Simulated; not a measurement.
**Thickness series in CdSe**

The parent structure is CdSe in the wurtzite structure (space group P6_3mc, No. 186; a = 4.383 Å, c = 7.154 Å). Axes: x lies along a and z along c of the hexagonal cell.

Free-standing slabs (4 atom(s) a layer) normal to the y axis with 15 Å of vacuum; in-plane cell held at bulk.

Levels (PAW): PBE (420 eV, no SOC); PBEsol (420 eV, scalar-relativistic without spin-orbit coupling).

The base cell above is that of PBE; each level relaxes its own structures.

```csv
case,"band gap, PBE","band gap, PBEsol"
1 layer,1.70 eV,1.73 eV
2 layers,1.34 eV,1.32 eV
3 layers,1.14 eV,1.14 eV
4 layers,1.01 eV,1.01 eV
```

The two levels differ by at most about 0.03 eV. They put the cases in the same order.

Whether these cells are dynamically stable was not tested.
